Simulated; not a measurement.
The reference is CsPbCl3 in the cubic perovskite structure (space group Pm-3m, No. 221; a = 5.6188 Å).

Modification: full substitution Pb → H; the structure is relaxed again.

Levels (PAW, earlier PAW set): PBEsol (420 eV, spin-orbit coupling left out); r2SCAN (500 eV, scalar-relativistic without spin-orbit coupling).

The geometry is relaxed with PBEsol.

- PBEsol magnetic state = weakly magnetic (sensitive to the mesh)
- PBEsol pressure = 0.0 GPa
- PBEsol largest site moment = 0.25 μB

Task: Predict the magnetic state, pressure and largest site moment from r2SCAN.

Result: The magnetic state is still weakly magnetic (sensitive to the mesh); the pressure goes from zero to 2.3 GPa; the largest site moment hardly moves (0.25 μB against 0.30 μB).

Other magnetic orders, which the real material may have, were not ruled out. Single points use the geometry relaxed with PBEsol. Their cutoffs differ, which shifts pressures a little. Stability against distortions was not tested. Many cubic perovskites are stable only at high temperature; tilts and polar distortions were not tested. This is not the structure that CsPbCl3 has at room temperature and ambient pressure.
